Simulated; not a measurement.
The reference is a 9-atom supercell of SnS2 in the CdI2 type structure (space group P-3m1, No. 164; layered, stacked along the Cartesian z axis) at its relaxed geometry.

```
SnS2
1.0
    5.50418    -3.17784     0.00000
    0.00000     6.35567     0.00000
   -1.83473    -3.17784     5.80763
Sn S
3 6
Cartesian
  0.00000   0.00000   0.00000
  3.66945   0.00000   0.00000
  1.83473   3.17784   0.00000
  0.00000   2.11856   1.47832
  3.66945   2.11856   1.47832
  1.83473  -1.05928   1.47832
  1.83473   1.05928   4.32931
  0.00000  -2.11856   4.32931
  3.66945  -2.11856   4.32931
```

Method: PBE-D3(BJ), PAW, 420 eV (spin-orbit coupling left out), earlier PAW set.

One neutral defect a cell, atoms relaxed at fixed cell.

One change was made to it. Results:

```tsv
quantity	base	after
largest displacement of a host atom from its site in the perfect cell	–	0.46 Å
pressure	0.0 GPa	5.0 GPa
```

**Question.** Name the change that was made.
A. Li interstitial (started 2.55 Å from the nearest host atom)
B. Pb on a S site
C. Sn on a S site (antisite), symmetric start

**Answer.** B, Pb on a S site. For comparison, the largest displacement of a host atom from its site in the perfect cell in the other runs: Li interstitial (started 2.55 Å from the nearest host atom) gives 0.19 Å; Sn on a S site (antisite), symmetric start gives 0.21 Å.

The cell is small, so the values are those of an ordered compound at a high defect concentration; dilute-limit values will differ. A case with no gap was solved on a k-mesh chosen for an insulator, which is coarse for it. Defects with a symmetric start kept the site's symmetry and may sit on a saddle; the others started slightly shaken. Starting moments died away, wholly or in part, for Pb on a S site, Li interstitial (started 2.55 Å from the nearest host atom) and Sn on a S site (antisite); another magnetic solution may exist.
